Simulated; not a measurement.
System: GaSe (P-6m2, No. 187). Method: HSE06 (plane waves, PAW).

Run with plane-wave cutoff 460 eV, 9×9×2 k mesh (along the axes of the cell as run), Fermi–Dirac smearing 0.01 eV, scalar-relativistic PAW data made under PBE.

Computed at the level's own relaxed cell.

Question: Give the computed band gap, smallest direct gap on the k points sampled, lattice parameter a and c axis length.

Answer: 
- band gap: 2.29 eV
- smallest direct gap on the k points sampled: 2.31 eV
- lattice parameter a: 3.776 Å
- c axis length: 17.846 Å

Note: the cell comes from a level without a dispersion term, which matters for the spacing of layers, chains or molecules; the volume lies 14 % above that of the published cell; the cell has widely spaced layers and the level no dispersion term, so their spacing and the moduli can rest on weak binding.

Spin–orbit coupling is not included.

Static lattice: no zero-point or thermal effects.

The program is a code for electronic structure.
